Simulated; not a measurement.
Se, response to strain

Take Se (space group P3_121, No. 152; a = 4.535 Å, c = 5.041 Å; made of chains) as the base. Axes: x lies along a and z along c of the hexagonal cell.

Strains are applied to the cell and any free atomic positions relax; under biaxial strain the out-of-plane vector relaxes too.

The values are results of PBE, no spin-orbit coupling, not measurements.

Notes on the quantities. energy relative to the base: free energy F.

```tsv
change	energy relative to the base	band gap	volume per atom	gap character	electron mass
base	0 meV/atom	1.04 eV	29.92 Å³	indirect, L → H	0.16 mₑ along c, 0.37 mₑ across (at H)
biaxial strain −0.57 %, plane normal [001], relaxed out of plane	–	1.01 eV	29.63 Å³	indirect, L → H	0.16 mₑ out of plane, 0.35 mₑ in plane (at H)
biaxial strain +0.95 %, plane normal [001], relaxed out of plane	–	1.09 eV	30.43 Å³	indirect, L → H	0.17 mₑ out of plane, 0.41 mₑ in plane (at H)
isotropic strain −1.42 %	+2.4 meV/atom	1.09 eV	28.67 Å³	indirect, L → H	0.16 mₑ along c, 0.34 mₑ across (at H)
isotropic strain +0.51 %	+0.3 meV/atom	1.02 eV	30.39 Å³	indirect, L → H	0.16 mₑ along c, 0.39 mₑ across (at H)
isotropic strain +0.71 %	+0.6 meV/atom	1.01 eV	30.57 Å³	indirect, L → H	0.16 mₑ along c, 0.39 mₑ across (at H)
isotropic strain +5.55 %	+31 meV/atom	0.72 eV	35.19 Å³	indirect, L → H	0.16 mₑ along c, 0.51 mₑ across (at H)
tensor shear ε_xy = −0.91 %	+0.1 meV/atom	1.27 eV	29.92 Å³	indirect, R₂ → k = (3/8, 3/8, 0.429) in the run's primitive reciprocal basis	–
tensor shear ε_yz = −3.70 %	+5.3 meV/atom	0.94 eV	29.88 Å³	indirect, L₂ → D₂	0.33 mₑ along x, 0.45 mₑ along y, 0.17 mₑ along z (off the base's special points)
```

Effective masses come from finite differences of ±0.01 Å⁻¹. Stability against distortions was not tested. No dispersion term is included, though the crystal is made of layers, chains or molecules, so its spacings can come out too wide. k-point labels follow each cell's own Brillouin zone.
